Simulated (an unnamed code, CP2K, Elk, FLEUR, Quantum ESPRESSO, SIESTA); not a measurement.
## One structure in several programs: Sc (P-1, 2 atoms in the cell)

Self-consistent single point, at a second geometry (atoms moved at random). First geometry:

```yaml
crystal:
  lattice:
    - [1.65500, -2.86654, 0.00000]
    - [1.65500, 2.86654, 0.00000]
    - [0.00000, 0.00000, 5.27000]
  atoms:
    - { symbol: Sc, position: [0.33333, 0.66667, 0.25000] }
    - { symbol: Sc, position: [0.66667, 0.33333, 0.75000] }
```

Second geometry:
```yaml
crystal:
  lattice:
    - [1.65500, -2.86654, 0.00000]
    - [1.65500, 2.86654, 0.00000]
    - [0.00000, 0.00000, 5.27000]
  atoms:
    - { symbol: Sc, position: [0.34173, 0.67855, 0.25020] }
    - { symbol: Sc, position: [0.65827, 0.32145, 0.74980] }
```

Shared settings, as the unnamed code writes them: kpoints.mp_grid.grid = 11 11 6; scf.occupations.method = fermi_dirac; scf.occupations.width = 0.1 eV. Potentials and cutoffs stand in the table.

```csv
code,model,ΔF from the first geometry (meV/atom),pressure (GPa),largest force (eV/Å),cutoff
unnamed code,"PBE, default PAW files",1.7,-0.57,0.099,default
CP2K,"PBE, GPW, TZVP-MOLOPT-SR-GTH basis, GTH-PBE potentials (GTH_POTENTIALS)",1.7,-0.52,0.097,grid 600 Ry
SIESTA,"GGA PBE, numerical atomic orbitals TZP, PseudoDojo PBE standard norm-conserving potentials (rewritten from UPF to PSML)",1.7,-1.15,0.101,grid 400 Ry
Elk,"PBE, all-electron FP-LAPW, Elk's shipped species files, LAPW+lo basis",2.0,–,–,rgkmax 7.5
Quantum ESPRESSO,"PBE, PseudoDojo standard norm-conserving (PBE) pseudopotentials",1.7,-0.54,0.099,80 Ry
FLEUR,"PBE, all-electron FLAPW (FLEUR), scalar-relativistic valence",1.7,–,–,Kmax 3.8 1/bohr
```

A dash marks a value that a program does not give, or that is left out as unsure.

The spread over the programs that give each value: ΔF from the first geometry within 0.3 meV/atom; pressure within 0.63 GPa; largest force within 0.004 eV/Å.

CP2K and SIESTA use small atom-centred bases, whose incompleteness enters pressures, forces and empty levels differently from a plane-wave cutoff. Elk and FLEUR treat all electrons, but the usual bases taken here (sphere radii, linearisation, local orbitals, empty states) were not tested for convergence, so the values are no reference for the others. The unnamed code's pressure is given at a fixed set of plane waves, as the other plane-wave codes print theirs.

The starting cell has typed, rounded lattice constants, without a prior relaxation at this level. For this run, on top of that: atoms moved at random.

Keys are those of the unnamed code.
